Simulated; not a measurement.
## Effect of uniaxial strain ε_zz = +2.40 % on WS2

The parent structure is WS2 (space group P6_3/mmc, No. 194; a = 3.115 Å, c = 11.772 Å; layered, stacked along the Cartesian z axis). Axes: x lies along a and z along c of the hexagonal cell.

One thing is altered: uniaxial strain ε_zz = +2.40 %, all other strain components held at zero; the atoms relax in the strained cell.

All numbers come from PBEsol-D3(BJ)/PAW, scalar-relativistic without spin-orbit coupling. k-mesh 12×12×3 (Γ-centred); smearing 0.05 eV (Fermi–Dirac).

```csv
quantity,base,changed,shift
volume per atom,16.48 Å³,16.88 Å³,+0.40 Å³
space group,P6_3/mmc (No. 194),P6_3/mmc (No. 194),–
shortest interatomic distance,2.389 Å,2.391 Å,+0.002 Å
energy relative to the base (free energy F),0 meV/atom,+2.6 meV/atom,+2.6 meV/atom
band gap,0.65 eV,0.80 eV,+0.15 eV
gap character,"indirect, Γ → K–Γ (44 % along)","indirect, Γ → K–Γ (44 % along)",–
smallest direct gap,1.92 eV,1.96 eV,+0.04 eV
width of the top valence band,2.05 eV,1.95 eV,-0.10 eV
electron mass,"0.39 mₑ along c, 0.46 mₑ across (off the special points)","0.40 mₑ along z, 0.47 mₑ across (off the special points)",–
hole mass,"0.96 mₑ along c, 0.46 mₑ across (at Γ)","0.82 mₑ along z, 0.57 mₑ across (at Γ)",–
"valence-band top at Γ (three highest levels, from the VBM)","0.00, -1.26, -1.60 eV","0.00, -1.40, -1.48 eV",–
"stress (xx, yy, zz, yz, xz, xy; compression positive)",–,"(-0.28, -0.28, -1.89, 0.00, 0.00, 0.00) GPa",–
```

Spin-orbit coupling, missing from the scalar runs, can matter with W. Masses are band curvatures over ±0.01 Å⁻¹ around the edge. Whether these cells are dynamically stable was not tested.
